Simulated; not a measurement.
The reference is Sn (space group I4_1/amd, No. 141; a = 5.947 Å, c = 3.212 Å).

Structures relaxed with plane-wave PAW DFT at the PBE level (unnamed code 420 eV), no SOC.

Base:

Simulated powder pattern, Cu Kα1, λ = 1.54056 Å (kinematic, ideal powder, no thermal factors, no anomalous dispersion; the 14 strongest lines at most, above 2 %, up to 2θ = 90°):

| 2θ (°) | I/Imax (%) | hkl |
|---|---|---|
| 30.03 | 100 | (200) |
| 31.63 | 87 | (101) |
| 42.98 | 37 | (220) |
| 44.17 | 69 | (211) |
| 54.34 | 18 | (301) |
| 61.78 | 25 | (112) |
| 62.41 | 12 | (400) |
| 63.33 | 23 | (321) |
| 70.80 | 16 | (420) |
| 71.66 | 16 | (411) |
| 78.20 | 25 | (312) |
| 87.35 | 14 | (431) |

After one change:

Simulated powder pattern, Cu Kα1, λ = 1.54056 Å (kinematic, ideal powder, no thermal factors, no anomalous dispersion; the 14 strongest lines at most, above 2 %, up to 2θ = 90°):

```csv
2θ (°),I/Imax (%)
31.21,74
31.25,74
35.73,100
38.05,85
44.75,53
56.86,24
58.56,23
60.18,21
61.72,19
69.93,12
73.97,11
74.04,11
75.13,10
75.69,9.7
```

Question: Name the change that was made.
(A) x(Cd) = 0.25, 8 atoms, C2/m (arrangement A)
(B) x(Cd) = 0.75, 8 atoms, C2/m
(C) x(Cd) = 0.25, 8 atoms, C2/m (arrangement B)
(D) x(Cd) = 0.5, 6 atoms, Cm

Answer: B, x(Cd) = 0.75, 8 atoms, C2/m. Its volume per atom is 25.04 Å³ against 28.40 Å³, and its space group is C2/m (No. 12).

Each cell is one ordered arrangement of few atoms, which overstates ordering effects compared with a random alloy. Stability against distortions was not tested. Under x(Cd) = 0.75, 8 atoms, C2/m and x(Cd) = 0.5, 6 atoms, Cm the cell changed shape so far that it is another structure.
